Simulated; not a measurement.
Consider the following.

```
CELL_PARAMETERS angstrom
      4.13048     0.00000     0.00000
      0.00000     4.13048     0.00000
      0.00000     0.00000     4.20722
ATOMIC_POSITIONS crystal
  Ba 0.00000 0.00000 0.00000
  Zr 0.50000 0.50000 0.50000
  O  0.50000 0.00000 0.50000
  O  0.00000 0.50000 0.50000
  O  0.50000 0.50000 0.00000
```

No spin polarisation.

All numbers come from DFT with PBEsol, PAW potentials and a 420 eV plane-wave cutoff, no spin-orbit coupling. k-mesh 8×8×8 (Γ-centred); smearing 0.05 eV (Fermi–Dirac).

### Question
Estimate the mean in-plane stress (compression positive).

### Answer
+4.7 GPa.

### Question
Predict the space group.

### Answer
P4/mmm (No. 123).

The cells carry an imposed strain or load. No phonon test of stability was made. The cell was made from BaZrO3 in the cubic perovskite structure (space group Pm-3m, No. 221) by this change: biaxial strain −1.20 %, plane normal [001], relaxed out of plane.
